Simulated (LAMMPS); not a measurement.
LAMMPS input (classical MD, pair style sw, file CdTeZnSeHgS0.sw):

```
units metal
atom_style atomic
atom_modify map array
boundary p p p
read_data cell.data
pair_style sw
pair_coeff * * CdTeZnSeHgS0.sw Cd Te Zn Se Hg S
mass 1 112.4140
mass 2 127.6000
mass 3 65.3800
mass 4 78.9710
mass 5 200.5920
mass 6 32.0600
neighbor 1.5 bin
neigh_modify every 1 delay 0 check yes one 6000 page 200000
timestep 0.002
compute xu all property/atom xu yu zu
thermo_style custom step temp pe etotal enthalpy press vol lx ly lz
thermo_modify norm no flush no
thermo 1000
fix br all box/relax aniso 0 vmax 0.001
min_style cg
minimize 0 0.0001 3000 15000
unfix br
velocity all create 787.5 16116290 dist gaussian mom yes
fix md0 all npt temp 787.5 2520 0.1 iso 30000 30000 1.0 drag 2.0
run 1500
unfix md0
fix md0 all npt temp 2520 2520 0.1 iso 30000 30000 1.0 drag 2.0
run 1000
unfix md0
fix md0 all npt temp 2520 2520 0.1 iso 30000 30000 1.0
run 3000
unfix md0
change_box all x scale 1.03 y scale 1.03 z scale 1.03 remap
displace_atoms all random 0.6 0.6 0.6 16116290 units box
min_style cg
minimize 0 1 40 200
velocity all create 787.5 16116290 dist gaussian mom yes
fix md0 all npt temp 787.5 2992.5 0.1 iso 30000 30000 1.0 drag 2.0
run 1500
unfix md0
fix md0 all npt temp 2992.5 2992.5 0.1 iso 30000 30000 1.0 drag 2.0
run 1000
unfix md0
fix md0 all npt temp 2992.5 2992.5 0.1 iso 30000 30000 1.0
run 3000
unfix md0
change_box all x scale 1.03 y scale 1.03 z scale 1.03 remap
displace_atoms all random 0.6 0.6 0.6 16116290 units box
min_style cg
minimize 0 1 40 200
velocity all create 787.5 16116290 dist gaussian mom yes
fix md0 all npt temp 787.5 3465 0.1 iso 30000 30000 1.0 drag 2.0
run 1500
unfix md0
fix md0 all npt temp 3465 3465 0.1 iso 30000 30000 1.0 drag 2.0
run 1000
unfix md0
fix md0 all npt temp 3465 3465 0.1 iso 30000 30000 1.0
run 3000
unfix md0
fix md0 all nvt temp 2200 2200 0.1
run 1500
unfix md0
fix md0 all npt temp 2200 2200 0.1 iso 0 0 1.0
run 10000
unfix md0
fix md0 all npt temp 2200 300 0.1 iso 0 0 1.0
run 95037
unfix md0
fix md0 all npt temp 300 300 0.1 iso 0 0 1.0
run 5000
unfix md0
fix md0 all npt temp 300 300 0.1 iso 0 0 1.0
run 10000
unfix md0
fix md0 all nvt temp 300 300 1.0
run 5000
unfix md0
fix md0 all nve
run 1666
unfix md0
fix br all box/relax iso 0 vmax 0.001
min_style cg
minimize 0 0.0001 5000 25000
unfix br
```

The data file holds a crystal of ZnSe (zinc blende) with 75 % of Zn sites Cd, 1728 atoms; the run melts it and cools the melt from 2200 K to 300 K at 1e+13 K/s, at zero pressure.

Problem. Estimate, at 300 K after cooling, the state found, the enthalpy per atom (kinetic energy included), the first peak of g(r), Cd-Se, the coordination number of Cd by Se for this model.

Solution. state found: glass; enthalpy per atom: -2.187 eV (one sample); first peak of g(r), Cd-Se: 2.65 Å, height 9.5; coordination number of Cd by Se: 3.71 (counted to 3.30 Å).
